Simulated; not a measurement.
# Effect of isotropic strain −3.81 % on Te

Take Te (space group P3_121, No. 152; a = 4.624 Å, c = 5.903 Å; made of chains) as the base.

It is then changed as follows: every lattice vector is shortened by 3.81 %, atoms relaxed at fixed cell.

All numbers come from r2SCAN, without spin-orbit coupling. Γ-centred 8×8×6 mesh, Fermi–Dirac width 0.05 eV.

The volume per atom decreases by 4.01 Å³ to 32.43 Å³ and the shortest interatomic distance goes up by 0.017 Å, from 2.827 Å to 2.844 Å. The energy goes up by 36 meV/atom and the band gap decreases by 0.333 eV (0.55 eV → 0.21 eV) (the changed cell's gap is an upper bound: the lowest conduction level found is not a minimum in the directions across the chains). The largest internal atomic displacement is 0.099 Å.

With Te present, leaving out spin-orbit coupling can change the band edges. Whether these cells are dynamically stable was not tested. No dispersion term is included, though the crystal is made of layers, chains or molecules, so its spacings can come out too wide. A zero or small gap of Te under isotropic strain −3.81 % can be the functional's error rather than a property of the material.
